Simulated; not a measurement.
Start of a relaxation of (SrVO3)4/(NaNbO3)4 cubic perovskite (001) superlattice on SrVO3 (NaNbO3 held in this type, which need not be the stable form; untilted, as the cell's symmetry holds it, where a distortion can lie lower):

```yaml
crystal:
  lattice:
    - [3.85821, 0.00000, 0.00000]
    - [0.00000, 3.85821, 0.00000]
    - [0.00000, 0.00000, 31.81481]
  atoms:
    - { symbol: Sr, position: [0.00000, 0.00000, 0.00000] }
    - { symbol: O, position: [0.50000, 0.50000, 0.00000] }
    - { symbol: V, position: [0.50000, 0.50000, 0.06064] }
    - { symbol: O, position: [0.50000, 0.00000, 0.06064] }
    - { symbol: O, position: [0.00000, 0.50000, 0.06064] }
    - { symbol: Sr, position: [0.00000, 0.00000, 0.12127] }
    - { symbol: O, position: [0.50000, 0.50000, 0.12127] }
    - { symbol: V, position: [0.50000, 0.50000, 0.18191] }
    - { symbol: O, position: [0.50000, 0.00000, 0.18191] }
    - { symbol: O, position: [0.00000, 0.50000, 0.18191] }
    - { symbol: Sr, position: [0.00000, 0.00000, 0.24254] }
    - { symbol: O, position: [0.50000, 0.50000, 0.24254] }
    - { symbol: V, position: [0.50000, 0.50000, 0.30318] }
    - { symbol: O, position: [0.50000, 0.00000, 0.30318] }
    - { symbol: O, position: [0.00000, 0.50000, 0.30318] }
    - { symbol: Sr, position: [0.00000, 0.00000, 0.36381] }
    - { symbol: O, position: [0.50000, 0.50000, 0.36381] }
    - { symbol: V, position: [0.50000, 0.50000, 0.42445] }
    - { symbol: O, position: [0.50000, 0.00000, 0.42445] }
    - { symbol: O, position: [0.00000, 0.50000, 0.42445] }
    - { symbol: Na, position: [0.00000, 0.00000, 0.48695] }
    - { symbol: O, position: [0.50000, 0.50000, 0.48695] }
    - { symbol: Nb, position: [0.50000, 0.50000, 0.55131] }
    - { symbol: O, position: [0.50000, 0.00000, 0.55131] }
    - { symbol: O, position: [0.00000, 0.50000, 0.55131] }
    - { symbol: Na, position: [0.00000, 0.00000, 0.61568] }
    - { symbol: O, position: [0.50000, 0.50000, 0.61568] }
    - { symbol: Nb, position: [0.50000, 0.50000, 0.68004] }
    - { symbol: O, position: [0.50000, 0.00000, 0.68004] }
    - { symbol: O, position: [0.00000, 0.50000, 0.68004] }
    - { symbol: Na, position: [0.00000, 0.00000, 0.74441] }
    - { symbol: O, position: [0.50000, 0.50000, 0.74441] }
    - { symbol: Nb, position: [0.50000, 0.50000, 0.80877] }
    - { symbol: O, position: [0.50000, 0.00000, 0.80877] }
    - { symbol: O, position: [0.00000, 0.50000, 0.80877] }
    - { symbol: Na, position: [0.00000, 0.00000, 0.87314] }
    - { symbol: O, position: [0.50000, 0.50000, 0.87314] }
    - { symbol: Nb, position: [0.50000, 0.50000, 0.93750] }
    - { symbol: O, position: [0.50000, 0.00000, 0.93750] }
    - { symbol: O, position: [0.00000, 0.50000, 0.93750] }
```

These are PBE (plane waves to 420 eV, PAW) values and carry that method's errors. Scalar-relativistic, without spin–orbit coupling; the runs are not spin-polarised. Its k-point mesh 10×10×1, Fermi–Dirac width 0.05 eV.

Held fixed: cell quantities a, b, angles; free forces relaxed under 0.02 eV/Å.

**Question.** What does it relax into, and how much energy is released?

**Answer.** The energy falls by 1.197 eV, and the end has space group P4mm, which the start had and the run cannot lower.

```yaml
crystal:
  lattice:
    - [3.85821, 0.00000, 0.00000]
    - [0.00000, 3.85821, 0.00000]
    - [0.00000, 0.00000, 32.48464]
  atoms:
    - { symbol: Sr, position: [0.00000, 0.00000, 0.00608] }
    - { symbol: O, position: [0.50000, 0.50000, 0.00789] }
    - { symbol: V, position: [0.50000, 0.50000, 0.06532] }
    - { symbol: O, position: [0.50000, 0.00000, 0.06636] }
    - { symbol: O, position: [0.00000, 0.50000, 0.06636] }
    - { symbol: Sr, position: [0.00000, 0.00000, 0.12496] }
    - { symbol: O, position: [0.50000, 0.50000, 0.12545] }
    - { symbol: V, position: [0.50000, 0.50000, 0.18437] }
    - { symbol: O, position: [0.50000, 0.00000, 0.18472] }
    - { symbol: O, position: [0.00000, 0.50000, 0.18472] }
    - { symbol: Sr, position: [0.00000, 0.00000, 0.24407] }
    - { symbol: O, position: [0.50000, 0.50000, 0.24434] }
    - { symbol: V, position: [0.50000, 0.50000, 0.30357] }
    - { symbol: O, position: [0.50000, 0.00000, 0.30368] }
    - { symbol: O, position: [0.00000, 0.50000, 0.30368] }
    - { symbol: Sr, position: [0.00000, 0.00000, 0.36321] }
    - { symbol: O, position: [0.50000, 0.50000, 0.36282] }
    - { symbol: V, position: [0.50000, 0.50000, 0.42081] }
    - { symbol: O, position: [0.50000, 0.00000, 0.42202] }
    - { symbol: O, position: [0.00000, 0.50000, 0.42202] }
    - { symbol: Na, position: [0.00000, 0.00000, 0.47191] }
    - { symbol: O, position: [0.50000, 0.50000, 0.48509] }
    - { symbol: Nb, position: [0.50000, 0.50000, 0.54183] }
    - { symbol: O, position: [0.50000, 0.00000, 0.55159] }
    - { symbol: O, position: [0.00000, 0.50000, 0.55159] }
    - { symbol: Na, position: [0.00000, 0.00000, 0.60104] }
    - { symbol: O, position: [0.50000, 0.50000, 0.61533] }
    - { symbol: Nb, position: [0.50000, 0.50000, 0.67165] }
    - { symbol: O, position: [0.50000, 0.00000, 0.68228] }
    - { symbol: O, position: [0.00000, 0.50000, 0.68228] }
    - { symbol: Na, position: [0.00000, 0.00000, 0.73140] }
    - { symbol: O, position: [0.50000, 0.50000, 0.74678] }
    - { symbol: Nb, position: [0.50000, 0.50000, 0.80291] }
    - { symbol: O, position: [0.50000, 0.00000, 0.81391] }
    - { symbol: O, position: [0.00000, 0.50000, 0.81391] }
    - { symbol: Na, position: [0.00000, 0.00000, 0.86226] }
    - { symbol: O, position: [0.50000, 0.50000, 0.87901] }
    - { symbol: Nb, position: [0.50000, 0.50000, 0.93522] }
    - { symbol: O, position: [0.50000, 0.00000, 0.94628] }
    - { symbol: O, position: [0.00000, 0.50000, 0.94628] }
```
